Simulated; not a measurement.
Step 2 of the relaxation of In on the Mg site in rock-salt MgO, charge +1: positions (Å) and forces (eV/Å). All values below come from PBE, PAW (plane waves to 420 eV). 2×2×2 shifted k-points, no spin polarisation. The relaxation began from host sites, with small random moves.

```
64
Lattice="8.5072 0.0000 0.0000 0.0000 8.5072 0.0000 0.0000 0.0000 8.5072" Properties=species:S:1:pos:R:3:forces:R:3 pbc="T T T"
In    -0.0130    -0.0110    -0.0197    0.2037    0.3299    0.2679
Mg     0.0401     2.1430     2.1613   -0.4444    0.2610    0.1795
Mg     2.1391     0.0315     2.1554    0.3192   -0.4210    0.1727
Mg     2.1272     2.1571    -0.0359    0.3771    0.1667    0.2366
O     -0.0220    -0.0220     2.1606    0.2492    0.3428    0.0427
O     -0.0256     2.1392    -0.0020    0.3158    0.2480    0.0439
O      2.1341    -0.0096    -0.0063    0.2612    0.2244    0.0219
O      2.1007     2.1150     2.1585    0.0989   -0.0466   -0.4818
Mg    -0.0077    -0.0032     4.2583    0.0067   -0.0543    0.0440
Mg    -0.0552     2.1327     6.3463    0.3820    0.3790   -0.2061
Mg     2.1698     0.0138     6.3480    0.0191   -0.1583   -0.1237
Mg     2.1257     2.1372     4.2470    0.0570    0.0308    0.1932
O     -0.0254    -0.0160     6.3490    0.2260    0.2043   -0.2593
O     -0.0038     2.1179     4.2615   -0.0703   -0.0302   -0.0942
O      2.1130    -0.0058     4.2772    0.0102    0.0250   -0.2194
O      2.1341     2.1343     6.3787   -0.3301   -0.2358    0.1188
Mg    -0.0109     4.2445     0.0027    0.0435    0.1501   -0.0165
Mg    -0.0095     6.4032     2.1302    0.0616   -0.7080    0.4135
Mg     2.1267     4.2694     2.1270   -0.0253   -0.0211    0.0255
Mg     2.1235     6.3634    -0.0318    0.4513   -0.3204    0.3312
O     -0.0142     4.2447     2.1204    0.0520    0.0121   -0.0529
O     -0.0112     6.3822    -0.0030    0.0764   -0.6356    0.0307
O      2.1147     4.2497    -0.0003   -0.0924   -0.0911    0.0209
O      2.1032     6.3627     2.1163    0.0345    0.4125   -0.0478
Mg    -0.0049     4.2640     4.2511    0.0104   -0.0002    0.0297
Mg    -0.0265     6.3837     6.3710    0.2512   -0.5334   -0.4488
Mg     2.1188     4.2497     6.3729    0.0022    0.0570   -0.0158
Mg     2.1195     6.3776     4.2575    0.0210   -0.0838   -0.0261
O     -0.0101     4.2589     6.3893   -0.0269   -0.0925    0.0257
O     -0.0108     6.3822     4.2536    0.0430    0.0728    0.0242
O      2.1225     4.2507     4.2507   -0.0574    0.0371    0.0275
O      2.1055     6.3563     6.4128    0.0008    0.3936   -0.2596
Mg     4.2575    -0.0069     0.0099   -0.0022    0.0264   -0.0319
Mg     4.2594     2.1272     2.1167   -0.1056    0.0286    0.0716
Mg     6.3728    -0.0006     2.1673   -0.4139   -0.0412    0.0187
Mg     6.3963     2.1371     0.0209   -0.6961    0.2918   -0.2071
O      4.2580     0.0008     2.1210   -0.1623   -0.0313   -0.0006
O      4.2535     2.1169     0.0026   -0.1031   -0.0152   -0.0206
O      6.3701    -0.0172    -0.0192   -0.4540    0.1188    0.1817
O      6.3578     2.0971     2.0942    0.4122    0.1381    0.2324
Mg     4.2539     0.0017     4.2481   -0.0030   -0.0415    0.0010
Mg     4.2345     2.1267     6.3820    0.2970    0.0993   -0.0116
Mg     6.3430    -0.0212     6.3615   -0.2278    0.2373   -0.3013
Mg     6.3716     2.1271     4.2488   -0.0832    0.0337    0.0409
O      4.2550     0.0002     6.3825   -0.0696   -0.0375    0.0488
O      4.2468     2.1162     4.2513    0.0611    0.0461    0.0038
O      6.3812    -0.0002     4.2466    0.0103    0.0179    0.1349
O      6.3958     2.1146     6.4065   -0.1569   -0.0521   -0.1086
Mg     4.2505     4.2531     0.0040    0.0248    0.0404   -0.0436
Mg     4.2650     6.3768     2.1222   -0.1450    0.0015   -0.0041
Mg     6.3776     4.2390     2.1309   -0.0205    0.1621   -0.0293
Mg     6.3799     6.3630    -0.0347   -0.5255   -0.2588    0.4325
O      4.2473     4.2560     2.1216    0.0606   -0.0607    0.0110
O      4.2500     6.3914    -0.0036    0.0123   -0.0077   -0.0069
O      6.3843     4.2820    -0.0003    0.0503   -0.2905    0.0382
O      6.3902     6.3983     2.1288   -0.0052   -0.0529   -0.1618
Mg     4.2405     4.2519     4.2489    0.0688    0.0001    0.0510
Mg     4.2544     6.3717     6.3793   -0.0616   -0.0472    0.0036
Mg     6.3723     4.2529     6.3856   -0.0273   -0.0242   -0.0726
Mg     6.3803     6.3714     4.2348   -0.0632   -0.0196    0.1347
O      4.2546     4.2538     6.3851    0.0110   -0.0100   -0.0083
O      4.2488     6.3832     4.2630    0.0321    0.0122   -0.0493
O      6.3801     4.2477     4.2560   -0.0323   -0.0086   -0.0270
O      6.4048     6.4066     6.4121   -0.2102   -0.1707   -0.3180
```

The cell's energy here lies 0.30 eV above the relaxed end, reached after 5 steps.
